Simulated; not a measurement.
Start of a relaxation of zinc blende BeTe, (110) cell, strained to Si (held in plane at the lattice of Si):

```
CELL_PARAMETERS angstrom
      3.86904     0.00000     0.00000
      0.00000     5.46735     0.00000
      0.00000     0.00000     4.09751
ATOMIC_POSITIONS crystal
  Be 0.00000 0.00000 0.00000
  Te 0.50000 0.25000 0.00000
  Be 0.50000 0.50000 0.50000
  Te 0.00000 0.75000 0.50000
```

These are PBE (plane waves to 420 eV, PAW) values and carry that method's errors. Spin–orbit coupling is left out. Its k-point mesh 8×6×8, Fermi–Dirac width 0.01 eV.

Held fixed: cell quantities a, b, angles; free forces relaxed under 0.01 eV/Å.

Problem. What does it relax into, and how much energy is released?

Solution. The energy falls by 0.014 eV, and the end has space group Imm2, which the start had and the run cannot lower.

```
CELL_PARAMETERS angstrom
      3.86904     0.00000     0.00000
      0.00000     5.46735     0.00000
      0.00000     0.00000     4.08077
ATOMIC_POSITIONS crystal
  Be 0.00000 0.99624 0.00000
  Te 0.50000 0.25376 0.00000
  Be 0.50000 0.49624 0.50000
  Te 0.00000 0.75376 0.50000
```
